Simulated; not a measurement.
A set of cells, compared by their band gap.

Cell A: SrTiO3 (cubic perovskite, Pm-3m), 5 atoms in the cell; spin state with PBE: run without spin, k-point mesh 10×10×10 on the run's own vectors.
```
SrTiO3
1.0
    3.93654     0.00000     0.00000
    0.00000     3.93654     0.00000
    0.00000     0.00000     3.93654
Sr Ti O
1 1 3
Direct
  0.00000   0.00000   0.00000
  0.50000   0.50000   0.50000
  0.50000   0.00000   0.50000
  0.00000   0.50000   0.50000
  0.50000   0.50000   0.00000
```

Cell B: SrTiO3 (I4/mcm), 10 atoms in the cell; this is a cell whose start was taken from, or built on, an entry of a structure database, and that this text hasn't matched to a measured one; spin state with PBE: run without spin, k-point mesh 10×10×10 on the run's own vectors.
```xyz
10
Lattice="5.5556 0.0000 0.0000 0.0000 5.5556 0.0000 -2.7778 -2.7778 3.9465" Properties=species:S:1:pos:R:3 pbc="T T T"
Sr     0.0000     2.7778     1.9732
Sr     2.7778     0.0000     1.9732
O      0.0000     0.0000     1.9732
O      2.7778     2.7778     1.9732
Ti     0.0000     0.0000     0.0000
Ti     0.0000     0.0000     3.9465
O     -1.5095     1.2683     3.9465
O      1.5095     1.2683     0.0000
O      1.5095    -1.2683     3.9465
O      4.0461     4.2873     0.0000
```

All numbers come from an electronic-structure code, plane waves with PAW, its PAW set soft_1, cutoff 420 eV, 500 eV for r2SCAN. The structures are at rest with PBE; other levels are single points on them. Neutral cells; Fermi-Dirac smearing of at most 0.05 eV in the solids, energies taken to zero width. The lattices are those relaxed with PBE, so at other levels the solids can be strained, which adds to the spread. The structures are the rest points that the relaxations reached, not proven lowest. The runs are scalar-relativistic, without spin-orbit coupling. A dispersion term ran beside these levels; it doesn't touch the electrons. Gaps are highest filled to lowest empty Kohn-Sham level on the run's k-point mesh, states of defects and surfaces included; edges off the mesh make the true gap smaller, and under 0.08 eV counts as none; a gap is called direct where the least direct separation is within 0.02 eV of it.

Problem. Predict the band gap (eV) of each cell with PBE.

Solution. 
```csv
system,PBE
A,1.85 (indirect)
B,1.93 (direct)
```

With PBE the value of B exceeds that of A by 0.08 eV.

Problem. Does the picture change with the functional?

Solution. 
| cell | r2SCAN |
|---|---|
| A | 2.21 (indirect) |
| B | 2.29 (direct) |

With r2SCAN the value of B exceeds that of A by 0.08 eV.
